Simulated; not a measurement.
Step 4 of a relaxation of a melt-quenched model of amorphous Si$_{24}$O$_{48}$Co. It is a model cell: composition and starting density were chosen by hand, and all elements were melted together.

```xyz
73
Lattice="10.2432 0.1562 0.0934 0.1562 10.2374 0.0093 0.0934 0.0093 10.1490" Properties=species:S:1:pos:R:3 pbc="T T T"
Si     0.2287     3.8608     0.0342
Si     7.5345     0.4072     2.0294
Si     7.5491     9.7044     9.2309
Si     5.4185     9.4881     3.9896
Si     7.9211     8.1305     5.1153
Si     4.0996     6.7700     7.7032
Si     4.2890     7.3351     2.3321
Si     6.4275     2.9864     3.0288
Si     7.8767     4.9033     8.9672
Si     0.8373     0.8207     7.0145
Si     5.1304     1.1010     8.3201
Si     0.8572     3.1490     2.6277
Si     9.0046     7.5044     8.0530
Si     0.9720     0.9377     9.3544
Si     4.8157     8.7405     9.7643
Si     1.5845     3.4324     5.4695
Si     5.2915     3.6045     0.2342
Si     4.4316     1.9352     5.2581
Si     5.9240     5.4876     6.7672
Si     2.6713     4.9878     1.1157
Si     6.5899     5.7802     3.7419
Si     0.5482     8.8499     4.6783
Si     0.3793     0.0478     2.0957
Si     1.3595     6.5039     6.4142
O      0.8247     1.5215     2.6177
O      4.4062     8.4935     1.2000
O      8.2827     6.4674     9.0725
O      4.4558    10.3050     9.3853
O      5.5550     6.3097     2.5922
O      6.4315     9.8380     2.7252
O      6.6960     0.5319     8.1247
O      1.3630     5.0806     0.0800
O      9.9555     3.8736     1.6898
O      9.1558     9.0883     4.7117
O      8.9566     8.9329     8.8503
O      4.6878     1.7256     6.8580
O      7.3976     0.4148     0.4058
O      9.9435     1.0269     8.3420
O      4.3255     0.4678     4.5175
O      7.7510     6.8941     4.0574
O      3.9914     4.5974     0.2444
O      9.2952     4.1227     9.2513
O      0.9721     9.9180     5.8633
O      1.1787     9.2436     3.2144
O      5.8654     5.3553     5.1578
O      1.1373     2.4845     9.8490
O      6.7398     4.4848    10.0478
O      0.9589     7.3109     5.0432
O      2.9984     6.3672     1.9765
O      5.2056     2.4485     9.2759
O      7.2176     4.7391     7.4422
O      2.3058     3.7659     2.1500
O      5.5874     7.1351     7.0313
O      5.6478     2.6686     4.4349
O      9.1980    10.0753     2.2427
O      6.4474     8.5242     9.6675
O      1.0413    10.1710     0.5266
O      5.3981     3.0108     1.7604
O      0.6386     3.6350     4.1536
O      0.2858     6.8593     7.6116
O      2.7970     7.1182     6.8405
O      6.5146     9.0019     5.1446
O      1.5271     4.8956     6.2099
O      8.2159     7.5390     6.6053
O      7.5755     1.8847     2.7076
O      3.0914     2.8798     5.1142
O      4.4831     5.1358     7.5357
O      7.2298     4.4037     3.1725
O      2.0617     0.5961     8.1333
O      4.3397     8.2755     3.6915
O      0.8466     2.3110     6.3776
O      3.9501     7.4731     9.1454
Co     6.1286     8.9905     7.4008
```

Level of theory: PBE, scalar-relativistic without spin-orbit coupling (plane waves to 420 eV, PAW). Sampling: the zone centre alone; Fermi-Dirac width 0.01 eV; collinear spin, started from moments on atoms; no Hubbard U, moments started parallel, and no other order was tried (at the end a net moment of 1.0 μB, with unpaired spins of both signs, a broken-symmetry state; no other order was tried).

**Question.** What forces act on the atoms?

**Answer.** 
```csv
atom,Fx,Fy,Fz
Si1,0.17,-0.07,0.13
Si2,0.06,-0.03,-0.18
Si3,-0.21,-0.14,0.41
Si4,-0.02,-0.20,-0.18
Si5,0.00,-0.01,0.00
Si6,-0.16,-0.28,0.11
Si7,-0.02,0.05,-0.07
Si8,0.00,0.10,0.00
Si9,-0.10,-0.15,0.11
Si10,-0.11,-0.05,-0.27
Si11,-0.46,-0.12,0.38
Si12,0.03,-0.11,-0.10
Si13,0.19,-0.04,-0.22
Si14,-0.01,-0.04,0.45
Si15,-0.02,0.27,-0.08
Si16,-0.08,0.16,0.04
Si17,-0.26,-0.17,-0.15
Si18,0.08,0.13,0.03
Si19,-0.12,-0.14,-0.07
Si20,0.11,0.03,-0.07
Si21,0.07,0.00,-0.03
Si22,-0.04,0.21,0.02
Si23,0.16,0.04,-0.09
Si24,-0.16,-0.04,0.10
O25,-0.07,0.03,0.04
O26,-0.10,-0.17,0.08
O27,0.02,0.09,-0.03
O28,0.09,0.21,0.04
O29,0.03,0.01,0.00
O30,-0.04,-0.01,0.08
O31,0.35,-0.12,-0.15
O32,-0.08,-0.01,-0.04
O33,-0.06,0.01,-0.07
O34,0.01,-0.02,0.01
O35,-0.12,0.15,-0.09
O36,-0.05,-0.01,-0.21
O37,0.05,0.05,-0.07
O38,0.18,-0.14,-0.02
O39,0.02,0.06,0.11
O40,-0.13,-0.01,0.02
O41,0.02,-0.01,0.05
O42,-0.01,0.08,-0.02
O43,0.00,-0.09,0.02
O44,-0.05,-0.01,0.00
O45,0.08,0.11,0.02
O46,-0.08,0.01,-0.07
O47,0.11,-0.01,-0.07
O48,0.02,0.01,0.07
O49,-0.04,-0.02,0.00
O50,0.08,0.05,-0.04
O51,-0.07,0.08,0.01
O52,0.00,-0.01,0.04
O53,0.19,0.23,0.02
O54,-0.02,-0.05,0.04
O55,0.00,0.00,0.06
O56,0.21,0.04,-0.07
O57,-0.07,0.08,-0.07
O58,0.10,-0.02,0.00
O59,0.09,0.02,0.02
O60,0.00,-0.01,-0.12
O61,-0.02,0.10,-0.11
O62,-0.06,0.10,0.14
O63,0.03,-0.01,0.00
O64,0.09,-0.18,0.10
O65,-0.05,-0.08,-0.03
O66,-0.08,-0.06,-0.05
O67,0.15,0.08,0.00
O68,-0.05,-0.03,0.05
O69,-0.21,0.03,-0.07
O70,0.13,0.12,0.08
O71,0.07,-0.09,0.00
O72,-0.02,-0.13,-0.02
Co73,0.29,0.10,0.03
```
(forces in eV/Å)
